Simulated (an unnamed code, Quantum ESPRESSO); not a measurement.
**One structure in several programs: LuAgO₂ (R-3m, 4 atoms in the cell)**

Self-consistent single point.

```xyz
4
Lattice="1.6868 0.9739 6.1966 -1.6868 0.9739 6.1966 0.0000 -1.9477 6.1966" Properties=species:S:1:pos:R:3 pbc="T T T"
Lu     0.0000     0.0000     9.2949
Ag     0.0000     0.0000     0.0000
O      0.0000     0.0000    16.5245
O      0.0000     0.0000     2.0654
```

Shared settings, as the unnamed code writes them: kpoints.mp_grid.grid = 9 9 9; scf.occupations.method = fermi_dirac; scf.occupations.width = 0.0037 Ry. Potentials and cutoffs stand in the table.

```tsv
code	model	pressure (GPa)	largest force (eV/Å)	gap on the mesh (eV)	cutoff
Quantum ESPRESSO	PBEsol, PSlibrary PAW (PBE) pseudopotentials	-4.51	0.275	2.222	55 Ry
unnamed code	PBEsol, default PAW files made with PBE	0.12	0.386	2.089	default
```

Gaps are read on the mesh. The two runs treat lutetium differently: Quantum ESPRESSO's potential keeps the filled 4f shell frozen in the core, while the unnamed code has it among the valence electrons. The differences therefore compare potentials as well as programs.

On the unnamed code's run: spin-orbit coupling is off.

The spread over the programs that give each value: pressure within 4.63 GPa; size of the largest force within 0.111 eV/Å; gap on the mesh within 0.133 eV. The forces themselves disagree far more than their sizes: they act on the oxygens along the c axis, towards silver in the unnamed code and towards lutetium in Quantum ESPRESSO.

The unnamed code's pressure is given at a fixed set of plane waves, as the other plane-wave codes print theirs; with its correction for the finite basis it is 0.63 GPa (the shift of 0.51 GPa shows how far the cutoff is from converged).

The starting cell comes from a database of computed structures (which also holds hypothetical and non-ambient phases and stackings), without a prior relaxation at this level.

Keys are those of the unnamed code.
